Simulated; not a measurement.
Consider this model of amorphous alumina (Al$_{24}$O$_{36}$).

```
Al2O3
1.0
    8.68120     0.00000     0.00000
    0.00000     8.68120     0.00000
    0.00000     0.00000     8.68120
Al O
24 36
Direct
  0.93137   0.87431   0.36758
  0.26611   0.60171   0.25222
  0.59002   0.50609   0.08175
  0.25031   0.86692   0.40490
  0.10194   0.21072   0.29601
  0.24431   0.83937   0.99897
  0.83425   0.32087   0.48850
  0.77937   0.12220   0.77367
  0.53865   0.76266   0.90189
  0.97598   0.57123   0.53225
  0.60502   0.85106   0.28704
  0.25455   0.34266   0.54463
  0.80415   0.49149   0.84189
  0.71667   0.18710   0.23397
  0.28205   0.47521   0.88239
  0.06785   0.22551   0.93891
  0.74669   0.80803   0.66692
  0.36150   0.28733   0.13462
  0.91006   0.56494   0.21248
  0.38339   0.11556   0.80837
  0.52033   0.09657   0.52539
  0.86470   0.90835   0.02564
  0.36305   0.68978   0.63698
  0.08438   0.94174   0.73025
  0.17564   0.18168   0.10852
  0.45192   0.96153   0.38274
  0.35277   0.66775   0.42678
  0.30307   0.49430   0.67041
  0.80058   0.31922   0.70896
  0.36127   0.18590   0.60876
  0.80695   0.48331   0.05808
  0.40733   0.95129   0.93994
  0.86919   0.63213   0.69907
  0.82071   0.51490   0.40316
  0.72036   0.99285   0.17973
  0.24652   0.86695   0.62649
  0.09395   0.50107   0.24630
  0.66654   0.20516   0.43877
  0.89156   0.97860   0.66421
  0.05495   0.86305   0.92348
  0.04736   0.37022   0.53592
  0.73228   0.84535   0.88486
  0.24130   0.79950   0.19582
  0.58928   0.07464   0.72146
  0.57294   0.71023   0.14084
  0.57268   0.30420   0.15584
  0.88063   0.12495   0.95589
  0.90224   0.24322   0.29477
  0.16201   0.11599   0.79591
  0.29027   0.29436   0.34497
  0.60173   0.54751   0.88030
  0.37976   0.28865   0.91897
  0.09000   0.01492   0.37411
  0.54615   0.76123   0.68352
  0.74148   0.84161   0.44916
  0.05258   0.73960   0.45957
  0.32408   0.68357   0.88261
  0.07910   0.42302   0.89696
  0.36608   0.49551   0.10732
  0.90740   0.77424   0.18488
```

Methods: PBE, scalar-relativistic without spin-orbit coupling; r2SCAN, scalar-relativistic without spin-orbit coupling; HSE06, scalar-relativistic without spin-orbit coupling; PBE0, scalar-relativistic without spin-orbit coupling. Neutral PBE cell, which sets geometry, pressure and energy: sampling: a 2×2×2 Γ-centred mesh; Fermi-Dirac width 0.02 eV; no spin polarisation. Exact exchange is cut at the faces of this 9 Å cell, which leaves hybrid gaps a finite-size error.

Preparation: random packing, a CHGNet melt and quench, and a DFT relaxation. O atoms were pushed apart under 1.9 Å during the dynamics, to hinder bonds among them. The hot cell started wider than the set density and was brought back towards it in steps. It is the lowest in DFT energy of 2 quenches. It is a model cell: composition and starting density were chosen by hand, and all elements were melted together. No dispersion term was used. A short ab initio anneal came between quench and relaxation. Its density started from a set value of 2.97 and ended at 3.11 g/cm³. The quench (nominally 280 K/ps over its main leg) was far faster than any real one, so the model tends to hold more defects than a real film. Values belong to this one cell and scatter from quench to quench. The volume was free in the relaxation, at fixed shape.

**Question.** Give the pressure, the energy against reference phases and the spacing of the highest filled and lowest empty levels.

**Answer.** 
The pressure on a 2×2×2 Γ-centred mesh is 0.05 GPa. The largest force and stress component on that mesh (the relaxation ran on the zone centre alone) is 0.05 eV/Å and 1.7 GPa and the energy relative to corundum (lowest mix at this level among the phases computed, not always the ambient ones) is 0.175 eV/atom. The level gap on a 2×2×2 Γ-centred mesh (PBE) is 3.45 eV. The level gap at the zone centre (PBE) is 3.44 eV. The level gap at the zone centre (r2SCAN) is 4.11 eV, the level gap at the zone centre (HSE06) is 5.16 eV and the level gap at the zone centre (PBE0) comes out as 5.91 eV. The distance between the nearest levels spread over more than a fifth of the atoms or a third of the atoms of their main element (six at least) (PBE, zone centre) comes out as 3.80 eV.

**Question.** At PBE and the zone centre, how localised are the states just below and above the Fermi level (participation number: the atoms over which a state spreads)?

**Answer.** The highest filled state is spread over 5.5 atoms' worth, largest on O37, with weights by element (charge in smoothed Voronoi cells) O 0.95, Al 0.05. The lowest empty state is spread over 53.7 atoms' worth, largest on Al7, with weights by element (charge in smoothed Voronoi cells) O 0.58, Al 0.42.

At PBE the levels at the filled edge of the gap are localised (band-tail or defect states), and the nearest spread-out levels lie 3.8 eV apart at the zone centre.

Cut-offs for bonds: Al-Al 2.66 Å, Al-O 2.28 Å, O-O 1.58 Å. Two cations that share two anions don't count as bonded, nor two that share one unless they lie closer than Al-Al 2.59 Å.

Added carriers, by PBE, scalar-relativistic without spin-orbit coupling on the zone centre alone. Charged cells keep the cell fixed and stand in a uniform background, with no image correction, at a width of 0.01 eV; where the count is odd the moment is locked at 1 μB, unless the neutral cell bore moments. Each starts from the undistorted neutral geometry alone. PBE's self-interaction favours spread-out carriers, so it can miss traps that a hybrid finds.

**Question.** What happens at PBE when the cell takes an extra electron and the atoms relax?

**Answer.** Relaxation lowers the charged cell by 0.03 eV. The largest moves are O28 0.05 Å, O58 0.05 Å, Al13 0.04 Å, Al15 0.04 Å. The level that holds the added charge spreads over 52.3 atoms' worth, most on Al7 (weight 0.03): a carrier spread over the cell. No bond crosses its cut-off with a change of over 0.15 Å (metal-metal contacts aside). Made neutral again at that geometry, the cell lies +0.03 eV from the neutral start.

**Question.** What happens at PBE when the cell takes a hole and the atoms relax?

**Answer.** Relaxation lowers the charged cell by 0.27 eV. The largest moves are Al15 0.36 Å, O58 0.34 Å, O37 0.33 Å, Al13 0.32 Å. The level that was emptied spreads over 3.1 atoms' worth, most on O58 (weight 0.49): a localised (trapped) carrier, which neighbours of that atom can share. Bonds formed: Al15-O51. Made neutral again at that geometry, the cell lies +0.90 eV from the neutral start.
